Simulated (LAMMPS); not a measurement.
An MD run on ZrO2 (fluorite), 324 atoms, at 300 K and 0 GPa, heated as the crystal.

Method: classical MD, Buckingham potential of Woodley, Battle, Gale and Catlow, Phys. Chem. Chem. Phys. 1, 2535 (1999), used with rigid ions (no shells), PPPM sums, short-range terms cut at 10 Å, modified for these runs by an r^-4 repulsive force inside the short-range force's maximum, run in LAMMPS.

```
Property                                                                              Value
---------------------------------------  --------------------------------------------------
state found                                             crystal; no diffusion seen in 21 ps
density                                                               6.2483 ± 0.0001 g/cm³
volume per atom                                                         10.9158 ± 0.0002 Å³
enthalpy per atom                                                      -37.8522 ± 0.0003 eV
first peak of g(r), O-Zr                                                2.19 Å, height 16.4
coordination number of O by Zr                                     4.00 (counted to 3.02 Å)
coordination number of Zr by O                                     8.00 (counted to 3.02 Å)
first peak of g(r), O-O                                                 2.54 Å, height 10.1
coordination number of O by O                                      6.00 (counted to 3.06 Å)
most common O-O-Zr angle                   in the 3° bin centred on 55.5° (mean of all 90°)
most common Zr-O-Zr angle                in the 3° bin centred on 109.5° (mean of all 109°)
mean frequency of the velocity spectrum                                            15.7 THz
cost                                                          very roughly 3.0 core-minutes
```

Caution: the potential ionic pair potential woodley1999 is fitted for structure prediction of static crystals. Caution: in nature this polymorph isn't the stable one over the whole range of temperature at this pressure, and short runs keep a crystal in its starting form.

States go by the mean squared displacement: a species diffuses where it passes 1.5 Å², still rises and gives D over 1e-6 cm²/s; a crystal has left its structure where atoms lie 0.35 Å off their sites on average or a cubic box changes its shape by 3 %.

Errors shown are sampling errors alone.

| frequency (THz) | spectral density (1/THz), total | spectral density (1/THz), O | spectral density (1/THz), Zr |
|---|---|---|---|
| 1.640 | 0.0001 | 0.0000 | 0.0000 |
| 2.370 | 0.0001 | 0.0000 | 0.0000 |
| 3.099 | 0.0022 | 0.0006 | 0.0015 |
| 3.828 | 0.0163 | 0.0046 | 0.0117 |
| 4.558 | 0.0006 | 0.0002 | 0.0003 |
| 5.287 | 0.0209 | 0.0048 | 0.0161 |
| 6.016 | 0.0294 | 0.0033 | 0.0261 |
| 6.745 | 0.0221 | 0.0061 | 0.0161 |
| 7.474 | 0.0514 | 0.0093 | 0.0421 |
| 8.203 | 0.0861 | 0.0152 | 0.0709 |
| 8.933 | 0.0871 | 0.0290 | 0.0581 |
| 9.662 | 0.0404 | 0.0203 | 0.0201 |
| 10.39 | 0.0361 | 0.0093 | 0.0268 |
| 11.12 | 0.0783 | 0.0219 | 0.0563 |
| 11.85 | 0.0817 | 0.0348 | 0.0468 |
| 12.58 | 0.0652 | 0.0471 | 0.0181 |
| 13.31 | 0.0666 | 0.0572 | 0.0095 |
| 14.04 | 0.0336 | 0.0282 | 0.0054 |
| 14.77 | 0.0177 | 0.0134 | 0.0043 |
| 15.49 | 0.0345 | 0.0289 | 0.0057 |
| 16.22 | 0.0667 | 0.0573 | 0.0094 |
| 16.95 | 0.0364 | 0.0332 | 0.0032 |
| 17.68 | 0.0213 | 0.0209 | 0.0004 |
| 18.41 | 0.0218 | 0.0214 | 0.0004 |
| 19.14 | 0.0232 | 0.0229 | 0.0003 |
| 19.87 | 0.0488 | 0.0485 | 0.0003 |
| 20.60 | 0.0541 | 0.0537 | 0.0004 |
| 21.33 | 0.0312 | 0.0309 | 0.0003 |
| 22.06 | 0.0296 | 0.0294 | 0.0002 |
| 22.79 | 0.0120 | 0.0118 | 0.0001 |
| 23.52 | 0.0181 | 0.0178 | 0.0002 |
| 24.24 | 0.0362 | 0.0354 | 0.0008 |
| 24.97 | 0.0258 | 0.0252 | 0.0006 |
| 25.70 | 0.0166 | 0.0160 | 0.0006 |
| 26.43 | 0.0088 | 0.0083 | 0.0005 |
| 27.16 | 0.0124 | 0.0120 | 0.0004 |
| 27.89 | 0.0411 | 0.0371 | 0.0039 |
| 28.62 | 0.0116 | 0.0110 | 0.0006 |
| 29.35 | 0.0336 | 0.0307 | 0.0029 |
| 30.08 | 0.0167 | 0.0147 | 0.0020 |
| 30.81 | 0.0102 | 0.0088 | 0.0015 |
| 31.54 | 0.0124 | 0.0106 | 0.0018 |
| 32.27 | 0.0039 | 0.0034 | 0.0005 |
| 32.99 | 0.0063 | 0.0050 | 0.0013 |
| 33.72 | 0.0008 | 0.0006 | 0.0001 |
| 34.45 | 0.0003 | 0.0002 | 0.0000 |
| 35.18 | 0.0002 | 0.0002 | 0.0000 |
| 35.91 | 0.0002 | 0.0001 | 0.0000 |
